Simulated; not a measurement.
## Band edges of rocksalt MgSe (Fm-3m) under uniaxial stress along [001]

Cell and atoms are relaxed with r2SCAN to each stress (compression positive); bands and masses by r2SCAN with spin-orbit coupling, rigid bands (plane waves, PAW). Strains are changes of length against the unloaded cell.

```cif
data_Mg4Se4
_chemical_formula_sum 'Mg4 Se4'
_space_group_name_H-M_alt 'Fm-3m'
_space_group_IT_number 225
_space_group_name_Hall '-F 4 2 3'
_cell_length_a 5.47217
_cell_length_b 5.47217
_cell_length_c 5.47217
_cell_angle_alpha 90.000
_cell_angle_beta 90.000
_cell_angle_gamma 90.000
loop_
_atom_site_label
_atom_site_type_symbol
_atom_site_symmetry_multiplicity
_atom_site_Wyckoff_symbol
_atom_site_fract_x
_atom_site_fract_y
_atom_site_fract_z
_atom_site_occupancy
Mg1 Mg 4 a 0.00000 0.00000 0.00000 1
Se1 Se 4 b 0.50000 0.50000 0.50000 1
```
(The calculation used a cell of 2 atoms; values per cell refer to that cell.)

```
stress (GPa)  strain [001] (%)  strain [100] (%)  gap (eV)  mₑ* [001]  mₑ* [100]  mₕ* [001]  mₕ* [100]
------------  ----------------  ----------------  --------  ---------  ---------  ---------  ---------
-2.00                     2.09             -0.46     2.244       0.27       0.34       0.65       1.03
-1.00                     0.98             -0.22     2.295       0.27       0.33       0.90       1.02
0                            0                 0     2.344       0.31       0.31       0.97       0.97
1.00                     -0.88              0.21     2.300       0.41       0.28       1.04       0.96
2.00                     -1.69              0.40     2.259       0.45       0.27       1.10       0.87
```

[001] is the direction of the load; [010] strains as [100]. Masses are conductivity masses at 300 K in electron masses.

Problem. From the two loads next to zero, find the Young modulus and the ratio of transverse to axial strain.

Solution. Between -1.00 and 1.00 GPa the strain along [001] changes by -1.86 % and that along [100] by 0.43 %. The modulus is 2.00/0.0186 = 108 GPa and the ratio of the strains 0.23 (r2SCAN, atoms relaxed). Along [001] C₁₁ = E(1 − ν)/((1 + ν)(1 − 2ν)) and C₁₂ = C₁₁ν/(1 − ν), which gives C₁₁ ≈ 125 GPa and C₁₂ ≈ 38 GPa.

Problem. Is the response still linear at the largest tension?

Solution. The modulus predicts 1.86 % at -2.00 GPa; the table has 2.09 %, so the crystal is softer there.

Problem. How fast does the gap move on either side of zero load?

Solution. Under tension, (2.295 − 2.344) eV over -1.00 GPa = 49 meV/GPa, or about -5.0 eV per unit strain; under compression, (2.300 − 2.344) eV over 1.00 GPa = -44 meV/GPa, or about 5.0 eV per unit strain. The two slopes part by 93 meV/GPa; gaps are resolved to about 0.01 eV, which allows 20 meV/GPa, so they differ, even in sign: the gap has a turning point near zero load.

Problem. Take the carrier density and the relaxation time as fixed, so that ρ ∝ m*. What gauge factor (Δρ/ρ)/ε follows for current along [001] at the loads next to zero?

Solution. electrons at -1.00 GPa: (0.27/0.31 − 1)/0.0098 ≈ -13; electrons at 1.00 GPa: (0.41/0.31 − 1)/-0.0088 ≈ -37. These are means over a finite load; the small-strain gauge factor differs, most where the load has already emptied the upper valleys or bands. Carriers and loads whose mass moves by under 12 % aren't resolved and aren't listed. The change of shape, which adds a term of order 1 to 2, and that of the scattering between valleys or bands are left out.

Masses are those of dilute carriers in rigid bands with one relaxation time, without polarons. Third decimals of gaps are kept for the arithmetic. Every relaxation keeps the rocksalt phase (space group I4/mmm under this load), so a transition, a distortion that breaks the symmetry or fracture can't show.
